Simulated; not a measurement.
The reference is MoS₂ (space group P6_3/mmc, No. 194; a = 3.1090 Å, c = 11.7090 Å; layered, stacked along the Cartesian z axis). Axes: x lies along a and z along c of the hexagonal cell.

Calculations: PBEsol-D3(BJ) (PAW; 420 eV plane waves; without spin-orbit coupling).

Modification: the cell is compressed by 1.80 % along z with no lateral relaxation, atoms relaxed at fixed cell.

Problem. Predict the stress tensor and what it implies for the stiffness.

Solution. Stress of the strained cell less that of the base (GPa, compression positive):
```
   0.36    0.00    0.00
   0.00    0.36    0.00
   0.00    0.00    2.07
```

Then −Δσ_ii/ε with ε = -0.0180 gives secant stiffness values (nonlinear terms included at this strain): C33 ≈ 115 GPa, C13 ≈ 20 GPa and C23 ≈ 20 GPa.

Whether these cells are dynamically stable was not tested.
